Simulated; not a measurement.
Start from MoSe₂ in the 2H-MoS2 type structure (space group P6_3/mmc, No. 194; a = 3.228 Å, c = 12.346 Å; layered, stacked along the Cartesian z axis). Axes: x lies along a and z along c of the hexagonal cell.

Modification: compressive biaxial strain of 1.00 % in the plane normal to [001], as in epitaxy on a mismatched substrate; the out-of-plane cell vector and the atoms relax.

Levels (PAW, earlier PAW set): PBEsol-D3(BJ) (420 eV, no SOC); r2SCAN (500 eV, no spin-orbit coupling).

The geometry is relaxed with PBEsol-D3(BJ).

| Property | Value |
|---|---|
| PBEsol-D3(BJ) lowest conduction level above the VBM at special points | K 1.18 eV; H 1.40 eV; M 1.79 eV; L 1.82 eV |
| PBEsol-D3(BJ) gap character | indirect, Γ → K–Γ (47 % along) |
| PBEsol-D3(BJ) width of the top valence band | 1.41 eV |

With r2SCAN at the same geometry, the lowest conduction level above the VBM at special points goes from K 1.18 eV; H 1.40 eV; M 1.79 eV; L 1.82 eV to K 1.38 eV; H 1.49 eV; M 1.90 eV; L 1.92 eV; the gap character stays indirect, Γ → K–Γ (47 % along); the width of the top valence band grows by 0.097 eV, from 1.41 eV to 1.50 eV.

Single points use the geometry relaxed with PBEsol-D3(BJ). No phonon test of stability was made.
